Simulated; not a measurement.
Consider RbCl in the rock salt structure (space group Fm-3m, No. 225; a = 6.6978 Å). Axes: x, y, z lie along the cube axes.

Method: PBE, PAW, cutoff 420 eV, no spin-orbit coupling.

Modification: the cell is scaled by 0.9916 in all directions, atoms relaxed at fixed cell.

### Question
Predict the stress tensor and what it implies for the stiffness.

### Answer
Stress of the strained cell less that of the base (GPa, compression positive):
```
   0.38    0.00    0.00
   0.00    0.38    0.00
   0.00    0.00    0.38
```

Then B = −ΔP/(ΔV/V₀) with ΔV/V₀ = -0.0250 gives secant stiffness values (nonlinear terms included at this strain): B ≈ 15 GPa.

Stability against distortions was not tested.
